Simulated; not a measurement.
PbI2 (R-3m, No. 166), treated with PBEsol (plane waves, PAW).

Numerical settings: plane-wave cutoff 520 eV, 10×10×10 k mesh, Fermi–Dirac smearing 0.01 eV, scalar-relativistic PAW data made under PBE.

Computed at the level's own relaxed cell.

**Question.** What does this level give for the band gap, Γ–Γ gap, lattice constant a and c axis length?

**Answer.** 
- band gap = 2.19 eV (on the SCF k mesh)
- Γ–Γ gap = 3.20 eV
- lattice constant a = 4.542 Å
- c axis length = 21.447 Å

Note: the cell comes from a level without a dispersion term, which matters for the spacing of layers, chains or molecules.

Spin–orbit coupling is not included; with these elements it can move the gap by several tenths of an eV or more.

Cost on a shared machine: roughly 2.2 core-minutes.
